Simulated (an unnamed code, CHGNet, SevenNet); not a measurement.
## How the c axis length of 1T (CdI2-type) MgCl2 moves with the method

No measured value is used here.

| level (code) | value (Å) |
|---|---|
| CHGNet-r²SCAN | 5.978 |
| SevenNet-l3i5 | 6.695 |
| LDA (unnamed code) | ? |
| PBE (unnamed code) | 6.790 |
| PBEsol (unnamed code) | 6.354 |
| PBE-D3(BJ) (unnamed code) | 5.860 |
| PBE-D4 (unnamed code) | ? |

Problem. Some entries are withheld; supply them.

Solution. 
- LDA (unnamed code), value (Å): 5.690
- PBE-D4 (unnamed code), value (Å): 5.921

SevenNet-l3i5: it is trained on PBE data without a dispersion term, and its long c axis is close to PBE's. LDA: LDA has no dispersion term either, though it tends to give short spacings of layers, chains or molecules. PBE, PBEsol: the cell comes from a level without a dispersion term, which matters for the spacing of layers, chains or molecules. The unnamed code's density-functional and Hartree–Fock values are scalar-relativistic unless marked +SOC, with PAW data made under PBE.

Machine-learned potentials (CHGNet-r²SCAN, SevenNet-l3i5) are trained on DFT data: a solid inside that data is no test of them.
